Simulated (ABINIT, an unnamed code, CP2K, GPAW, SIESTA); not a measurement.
# One structure in several programs: N₂ (P4_2/mnm, 4 atoms in the cell)

Band-structure calculation.

```yaml
crystal:
  lattice:
    - [4.14736, 0.00000, 0.00000]
    - [0.00000, 4.14736, 0.00000]
    - [0.00000, 0.00000, 5.42877]
  atoms:
    - { symbol: N, position: [0.90428, 0.90428, 0.00000] }
    - { symbol: N, position: [0.09572, 0.09572, 0.00000] }
    - { symbol: N, position: [0.59572, 0.40428, 0.50000] }
    - { symbol: N, position: [0.40428, 0.59572, 0.50000] }
```

Shared settings, as the unnamed code writes them: kpoints.mp_grid.grid = 6 6 4; scf.occupations.method = fixed. Potentials and cutoffs stand in the table.

```tsv
code	model	gap along the path (eV)	smallest direct gap (eV)	cutoff
GPAW	PBEsol, GPAW PAW datasets PBEsol (made by gpaw-setup)	6.78	6.96	950 eV
unnamed code	PBEsol, PAW files made with PBE	6.78	6.97	default
SIESTA	GGA PBEsol, numerical atomic orbitals DZP, PseudoDojo PBEsol standard norm-conserving potentials (rewritten from UPF to PSML)	6.77	6.94	grid 400 Ry
ABINIT	PBEsol, norm-conserving pseudopotentials (PseudoDojo nc-sr-04 PBEsol standard)	6.75	6.93	42 Ha
CP2K	PBEsol, GPW, DZVP-MOLOPT-SR-GTH basis, GTH-PBE potentials (GTH_POTENTIALS)	6.80	6.98	grid 400 Ry
```

The spread over the programs that give each value: gap along the path within 0.05 eV; smallest direct gap within 0.05 eV.

SIESTA and CP2K use small atom-centred bases, whose incompleteness enters pressures, forces and empty levels differently from a plane-wave cutoff.

The starting cell comes from a database of computed structures (which also holds hypothetical and non-ambient phases and stackings), without a prior relaxation at this level. Its lattice was rescaled by a random factor within 2.5 % of one.

Left out of this page: Quantum ESPRESSO and FLEUR (not drawn, or without a comparable value).

Keys are those of the unnamed code.
